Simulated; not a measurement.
Consider a (001) superlattice of 6 layers of LiBr and 6 of AgCl (both in the rock salt type), in-plane lattice that of LiBr; the cell holds Li6Br6Ag6Cl6. Offsets are the edge of AgCl less that of LiBr.

Values marked by level come from PBE (plane waves to 420 eV, PAW); HSE06 (plane waves to 420 eV, PAW). Geometries and values that name no level are of the first. Spin–orbit coupling is left out; PBE gaps are too small against experiment. Its k-point mesh 6×6×1, Fermi–Dirac width 0.01 eV. HSE06 ran on meshes of its own (5×5×4); its edges and gaps are taken over the mesh and over extra points off it, mostly where PBE has its edges.

Question: Predict its period, gap and band alignment.

Answer: 
```
Property                                                                                Result
-----------------------------------------------------------------------  ---------------------
period                                                                                 33.83 Å
in-plane lattice vector                                                                3.896 Å
strain of bulk AgCl held on this lattice, in plane and along the normal  -1.81 %, then +2.76 %
PBE gap of the superlattice over the mesh and listed points off it                     1.00 eV
valence offset, AgCl less LiBr (PBE)                                                  +0.99 eV
conduction offset, AgCl less LiBr (PBE)                                               -3.14 eV
alignment (PBE)                                                            type I (straddling)
valence offset, AgCl less LiBr (HSE06 edges on the PBE line-up)                       +0.80 eV
conduction offset, AgCl less LiBr (HSE06 edges on the PBE line-up)                    -3.05 eV
alignment (HSE06 edges on the PBE line-up)                                 type I (straddling)
```
